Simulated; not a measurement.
Start from HfS2 in the CdI2 type structure (space group P-3m1, No. 164; a = 3.5475 Å, c = 5.5768 Å; layered, stacked along the Cartesian z axis). Axes: x lies along a and z along c of the hexagonal cell.

Method: PBEsol-D3(BJ) (PAW, spin-orbit coupling left out).

Strains are applied to the cell and any free atomic positions relax; under biaxial strain the out-of-plane vector relaxes too.

One change was made to it. Results:

```csv
quantity,base,after
smallest direct gap,1.50 eV,1.32 eV
gap character,"indirect, Γ → L","indirect, Γ → L"
volume per atom,20.26 Å³,19.57 Å³
```

### Question
Name the change that was made.
(A) biaxial strain +1.50 %, plane normal [001], relaxed out of plane
(B) biaxial strain −3.00 %, plane normal [001], relaxed out of plane
(C) biaxial strain +1.00 %, plane normal [001], relaxed out of plane
(D) biaxial strain +0.50 %, plane normal [001], relaxed out of plane
(E) biaxial strain −2.00 %, plane normal [001], relaxed out of plane

### Answer
E, biaxial strain −2.00 %, plane normal [001], relaxed out of plane. For comparison, the smallest direct gap in the other runs: biaxial strain +0.50 %, plane normal [001], relaxed out of plane gives 1.54 eV; biaxial strain +1.00 %, plane normal [001], relaxed out of plane gives 1.56 eV; biaxial strain +1.50 %, plane normal [001], relaxed out of plane gives 1.53 eV; biaxial strain −3.00 %, plane normal [001], relaxed out of plane gives 1.17 eV.

With Hf present, leaving out spin-orbit coupling can change the band edges. Whether these cells are dynamically stable was not tested.
